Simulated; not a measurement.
Input:

```xyz
2
Lattice="-0.0514 2.7937 2.8728 2.7937 -0.0514 2.8728 2.7423 2.7423 0.0000" Properties=species:S:1:pos:R:3 pbc="T T T"
Ge     0.0000     0.0000    -0.0155
Ge     1.3712     1.3712     1.4519
```

Method: PBE with spin-orbit coupling, rigid bands (plane waves, PAW). Condition of this run: uniaxial stress along [110] of 4.2 GPa (compression positive) (the target of the relaxation). How the cell was made: cell and atoms relaxed with PBEsol, then loaded as said.

Task: Is this a good metal at this level?

Result: No. No gap is resolved, and few carriers conduct, as in a semimetal or a zero-gap semiconductor. N(E_F) = 0.044 states/eV a cell at 300 K and the Drude plasma energy along the best axis is 0.95 eV, several times under that of a simple or noble metal.
